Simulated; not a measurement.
## Stackings of In-slab on MoSe2

Shifts are of the upper layer in fractions of its own cell; each row is held in its registry by symmetry or ends near it. The vacuum step is the top level less the bottom one. Sheets (MoSe2 trigonal-prismatic (1H); In-slab of four close-packed In layers; layers strained to one cell).

Level of all geometries and values: PBE+D3(BJ) (plane waves to 420 eV, PAW). Spin–orbit coupling is left out; the runs are not spin-polarised. A dipole correction is on.

| registry and contact | space group | spacing (Å) | energy over the lowest (meV/Å²) | vacuum step (eV) |
|---|---|---|---|---|
| antiparallel, no shift, started at 2.9 Å; facing atoms over hollows or bridges | P3m1 | ___ | 0.0 | -0.52 |
| antiparallel, shifted by (1/3,2/3), started at 2.9 Å; facing atoms over hollows or bridges | P3m1 | 3.02 | 3.7 | -0.50 |
| parallel, no shift, started at 2.9 Å; facing atoms over hollows or bridges | P3m1 | 2.98 | 2.7 | -0.52 |
| parallel, shifted by (1/3,2/3), started at 2.9 Å; facing atoms over hollows or bridges | P3m1 | 2.99 | 2.4 | -0.51 |
| parallel, shifted by (2/3,1/3), started at 2.9 Å; facing In atop Se | P3m1 | 3.15 | 4.7 | -0.35 |

Problem. What belongs in the gaps?

Solution. 
- antiparallel, no shift, started at 2.9 Å; facing atoms over hollows or bridges, spacing (Å): 2.91
